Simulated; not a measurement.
The parent structure is MgI2 in the CdI2 type structure (space group P-3m1, No. 164; layered, stacked along the Cartesian z axis).

```yaml
crystal:
  lattice:
    - [4.05970, 0.00000, 0.00000]
    - [-2.02985, 3.51581, 0.00000]
    - [0.00000, 0.00000, 6.58024]
  atoms:
    - { symbol: Mg, position: [0.00000, 0.00000, 0.00000] }
    - { symbol: I, position: [0.33333, 0.66667, 0.25401] }
    - { symbol: I, position: [0.66667, 0.33333, 0.74599] }
```

Cartesian axes are those of the cell as printed.

Calculations: PBEsol-D3(BJ) (PAW, no SOC).

Modification: uniaxial strain ε_zz = +3.00 %, all other strain components held at zero; the atoms relax in the strained cell.

Task: Predict the stress tensor and what it implies for the stiffness.

Result: Stress of the strained cell less that of the base (GPa, compression positive):
```
  -0.23    0.00    0.00
   0.00   -0.23    0.00
   0.00    0.00   -0.80
```

Then −Δσ_ii/ε with ε = 0.0300 gives secant stiffness values (nonlinear terms included at this strain): C33 ≈ 27 GPa.

No phonon test of stability was made.
